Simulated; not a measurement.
# C on the Zr site (C_Zr) (monoclinic ZrO2 host)

Computed with PBE, PAW (plane waves to 420 eV). Cell: 96 sites, 2×2×2; final energies on a 2×2×2 shifted mesh. Site at the start: the Zr site. Charged cells carry a point-charge image correction with potential alignment at far atoms. Dielectric constants: PBE linear response of the host. Finite-size and sampling errors can reach tenths of an eV here.  Spin–orbit coupling is left out. Each state is the lowest found from its start.

Formation energies E_f are given with the Fermi level at the valence-band maximum. Chemical conditions: O-rich (Δμ(Zr) = -10.26 eV, Δμ(C) = -4.05 eV, bounded by CO2 (Pa-3); only phases computed here count, gases as isolated molecules at 0 K); Zr-rich (Δμ(Zr) = 0.00 eV, Δμ(C) = -1.72 eV, bounded by ZrC (Fm-3m); only phases computed here count, gases as isolated molecules at 0 K). Reference phases: C: graphite, Zr: hcp Zr.

In at least one state atoms left their starting sites on relaxation (a large move, or an atom on the emptied site), so the name describes the start.

| charge | moment (μB) | point group | largest move off a lattice site (Å) | image correction with alignment (eV) | E_f, O-rich (eV) | E_f, Zr-rich (eV) |
|---|---|---|---|---|---|---|
| +1* | 1.0 | C1 | 1.34 | – | – | – |
| 0 | not spin-polarised | C1 | 1.33 | 0.00 | 1.85 | 9.78 |
| −1* | quenched | C1 | 1.33 | – | – | – |

* At this level the carrier isn't localised at the defect: at charge +1 holes occupy the valence band; at charge −1 electrons occupy the conduction band. Such a state is shallow or no state of the defect, and this cell gives it no level.

Point groups are those of the whole cell at tolerances of 0.03 and 0.1 Å ("near" where only the looser one holds); none is given for unsettled states.

Starting moments that weren't kept: charge −1 began with 1 μB and ended with 0.0.

Flagged in the runs: a host whose relaxation on this sampling wasn't shown to rest, a strain field that reaches the edge of the cell.

All states together cost about 5 core-hours (a rough figure).
